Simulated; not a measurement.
Take ZrN in the rock salt structure (space group Fm-3m, No. 225; a = 4.5956 Å; relaxed with 0.1 eV smearing) as the base. Axes: x, y, z lie along the cube axes.

The values are results of PBE (PAW, without spin-orbit coupling), earlier PAW set, not measurements.

Before the change:

```
Property   Result
--------  -------
Pressure  0.0 GPa
```

Perturbation: tensor shear ε_xz = −2.32 % (engineering shear γ = -0.0464), atoms relaxed at fixed cell.

Estimate the effect on the pressure.

The pressure (mean of the normal stresses, compression positive) is nearly the same (0.0 GPa against 0.1 GPa).

What happens to the energy relative to the base?

The energy goes up by 9.9 meV/atom.

The cells carry an imposed strain or load. Stability against distortions was not tested. All final runs are without spin polarisation. An odd electron count without spin: ZrN.
